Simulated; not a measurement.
**Effect of Zn on a Si site, symmetric start on Si**

Consider a 16-atom supercell of Si in the diamond structure (space group Fd-3m, No. 227; a = 5.444 Å) at its relaxed geometry.

Perturbation: one Si atom is replaced by Zn, atoms relaxed at fixed cell.

Method: r2SCAN (PAW; 500 eV plane waves; no SOC). Settings: 4×4×4 k-points, 0.01 eV Fermi–Dirac smearing.

* **Pressure**: 0.4 GPa (base 0.0 GPa)
* **Energy gained by relaxation**: 0.01 eV
* **Largest displacement of a host atom from its site in the perfect cell**: 0.02 Å
* **Mean distance from the defect site to its nearest host atoms**: 2.38 Å (base 2.36 Å)

Other magnetic orders, which the real material may have, were not ruled out. The cell is small, so the values are those of an ordered compound at a high defect concentration; dilute-limit values will differ. The mesh was chosen for an insulator and is coarse for the gapless case. The defect started on the symmetric site and kept its symmetry, so it may sit on a saddle. The defect cell is spin-polarised and ends with 0.3 μB, a fractional moment that hangs on the mesh and smearing.
